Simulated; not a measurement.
```
CELL_PARAMETERS angstrom
     18.00000     0.00000     0.00000
      0.00000    18.00000     0.00000
      0.00000     0.00000     4.19075
ATOMIC_POSITIONS crystal
  Ta 0.32929 0.32929 0.00000
  N  0.32063 0.32063 0.50000
  N  0.28856 0.43767 0.00000
  Ta 0.31900 0.44469 0.50000
  Ta 0.31900 0.55531 0.00000
  N  0.28856 0.56233 0.50000
  N  0.32063 0.67937 0.00000
  Ta 0.32929 0.67071 0.50000
  N  0.43767 0.28856 0.00000
  Ta 0.44469 0.31900 0.50000
  Ta 0.43603 0.43603 0.00000
  N  0.44192 0.44192 0.50000
  N  0.44192 0.55808 0.00000
  Ta 0.43603 0.56397 0.50000
  Ta 0.44469 0.68100 0.00000
  N  0.43767 0.71144 0.50000
  Ta 0.55531 0.31900 0.00000
  N  0.56233 0.28856 0.50000
  N  0.55808 0.44192 0.00000
  Ta 0.56397 0.43603 0.50000
  Ta 0.56397 0.56397 0.00000
  N  0.55808 0.55808 0.50000
  N  0.56233 0.71144 0.00000
  Ta 0.55531 0.68100 0.50000
  N  0.67937 0.32063 0.00000
  Ta 0.67071 0.32929 0.50000
  Ta 0.68100 0.44469 0.00000
  N  0.71144 0.43767 0.50000
  N  0.71144 0.56233 0.00000
  Ta 0.68100 0.55531 0.50000
  Ta 0.67071 0.67071 0.00000
  N  0.67937 0.67937 0.50000
```

Method: PBE (plane waves to 420 eV, PAW). Mesh 1×1×14. No spin polarisation, so a magnetic state wasn't tested. Isolated but for its images some 11 Å away. A model structure. Only distortions within the start's symmetry and period were free. Values not marked SOC lack spin–orbit coupling. Buckling under compression is shut out by symmetry and the short period.

Problem. Say what this body is, and give its properties.

Solution. Bare TaN wire along [100], square section, 32 atoms a period. An idealised model, cut from the bulk lattice.
```
Property                                                       Result
-----------------------------------------------  --------------------
largest distance between nuclei across the axis                9.13 Å
energy over the bulk TaN                                +296 meV/atom
PBE gap                                          none (under 0.01 eV)
work function (PBE)                                           3.55 eV
axial stiffness dF/dε                                          564 nN
```
